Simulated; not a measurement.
The starting structures come from a database of crystals and need not be the phases stable at ambient conditions.

## Evanescent states of GaAg(PSe$_{3}$)$_{2}$ (P-31c, not sure to be the ambient phase, 20 atoms a cell, 22.9 Å³ an atom) along the normal of (001)

Level of theory: r2SCAN (plane waves, PAW).

No gap correction and no spin-orbit coupling.

Energies count from the valence-band top; κ is the least over a 6×6 mesh across the current.

```csv
E (eV),κ (1/Å),where
0.03,0.108,off Γ
0.09,0.154,off Γ
0.15,0.167,Γ
0.21,…,Γ
0.27,…,Γ
0.33,…,Γ
0.39,…,Γ
0.45,…,Γ
0.51,…,Γ
0.57,…,Γ
0.63,0.087,Γ
0.69,0.064,Γ
0.75,0.021,Γ
```

Q: What belongs in the gaps?

A: 
- 0.21, κ (1/Å): 0.161
- 0.27, κ (1/Å): 0.155
- 0.33, κ (1/Å): 0.147
- 0.39, κ (1/Å): 0.139
- 0.45, κ (1/Å): 0.129
- 0.51, κ (1/Å): 0.118
- 0.57, κ (1/Å): 0.104
